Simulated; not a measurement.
A geometry from early in the relaxation of a constructed model of the (111) surface of fcc Au, a layer of W in place of the second plane (bottom of the slab: a bare face, its two planes held).

```yaml
crystal:
  lattice:
    - [2.93959, 0.00000, 0.00000]
    - [-1.46980, 2.54576, 0.00000]
    - [0.00000, 0.00000, 28.50000]
  atoms:
    - { symbol: Au, position: [0.33333, 0.66666, 0.28399] }
    - { symbol: Au, position: [0.66667, 0.33333, 0.36820] }
    - { symbol: Au, position: [0.00000, 0.00000, 0.45242] }
    - { symbol: Au, position: [0.33333, 0.66666, 0.53663] }
    - { symbol: W, position: [0.66667, 0.33333, 0.62632] }
    - { symbol: Au, position: [0.00000, 0.00000, 0.71601] }
```

Slab: 6 atoms, 12.3 Å thick at the start; k 15x15x1, smearing 0.1 eV, dipole-corrected; one frame; held to the start's symmetry, so lower structures may exist; no spin, no spin-orbit, no U.

Question: Which of the free atoms feel forces over three tenths of the largest in PBE run with an electronic-structure code, and what are they? Held atoms (counted from 1): 1, 2.

Answer: 

```
atom  Fx (eV/Å)    Fy     Fz
----  ---------  ----  -----
Au4        0.00  0.00   1.18
Au6        0.00  0.00  -1.04
```
